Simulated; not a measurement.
**By hand: formation energy of Sc_Al + V_Al in Al (fcc, Fm-3m)**

Subject: the formation energy of Sc_Al + V_Al in Al (fcc, Fm-3m). Reaction: Sc (hcp) + 106 Al (fcc) → cell A.

A: a supercell of 108 sites of Al (fcc, Fm-3m) with one empty Al site amid 11 Al and the Sc; Sc on an Al site (11 Al at 2.88–2.98 Å); the closest two of these centres are 2.7 Å apart; spin state with PBE: run without spin.

Method: PAW, neutral cells at 0 K with nuclei at rest, on structures from PBE. The program runs with its default PAW set. Other levels take these structures. The lattices are those relaxed with PBE, so at other levels the solids can be strained, which adds to the spread. Larger cells are relaxed from a start prepared with the learned potential CHGNet, on a coarser mesh till forces fall under 0.03 eV/Å, which some starts already meet. A dispersion term (D3(BJ), or D4 for r2SCAN) was computed beside these levels and is taken off wherever the name lacks it. The PAW files were made for PBE and serve at the other functionals too. Space groups of crystals are read within 0.01 Å. Mesh and cell size may move defect energies by 0.1 eV or more. Cell A has symmetry Amm2 within 0.02 Å and got no random move, so less symmetric positions, which may lie lower, weren't tried.

Total energies of the cells in eV, at zero smearing width. They compare only within one column; the weights balance every element.

| cell | atoms | weight | r2SCAN | LDA |
|---|---|---|---|---|
| A: Al:Sc_Al + V_Al | 107 | +1 | -59423.21687 | -56453.20841 |
| Sc (hcp) | 2 | −1/2 | -4281.14475 | -4177.95855 |
| Al (fcc) | 108 | −53/54 | -58363.10627 | -55389.58123 |

r2SCAN: (-59423.21687) − 1/2 × (-4281.14475) − 53/54 × (-58363.10627) = -0.336 eV.

LDA: (-56453.20841) − 1/2 × (-4177.95855) − 53/54 × (-55389.58123) = -0.381 eV.
